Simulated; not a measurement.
```xyz
10
Lattice="2.7048 1.5616 4.3145 -2.7048 1.5616 4.3145 0.0000 -3.1233 4.3145" Properties=species:S:1:pos:R:3 pbc="T T T"
La     0.0000     0.0000     3.2358
La     0.0000     0.0000     9.7075
Ni     0.0000     0.0000     0.0000
Ni     0.0000     0.0000     6.4717
O      1.4836    -0.5536     7.5503
O     -1.4836     0.5536     5.3931
O     -0.2624     1.5616     7.5503
O      0.2624    -1.5616     5.3931
O     -1.2212    -1.0080     7.5503
O      1.2212     1.0080     5.3931
```
The run started spin-polarised.

**Question.** Started from parallel moments at a Fermi-Dirac width of 0.03 eV, does a moment survive in PBEsol?

**Answer.** Yes: total moment 0.49 μB a cell, absolute 0.50 μB. This is a weakly ferromagnetic solution of PBEsol; its energy wasn't compared with the nonmagnetic state's, and other orders weren't tried. LaNiO3 is usually measured as a paramagnetic metal, so the ordered moment shouldn't be taken as the real material's.

Spin-orbit coupling is left out.

Formula and space group known from diffraction (Crystallography Open Database), not checked to be the room-temperature form: LaNiO3 (R-3c).
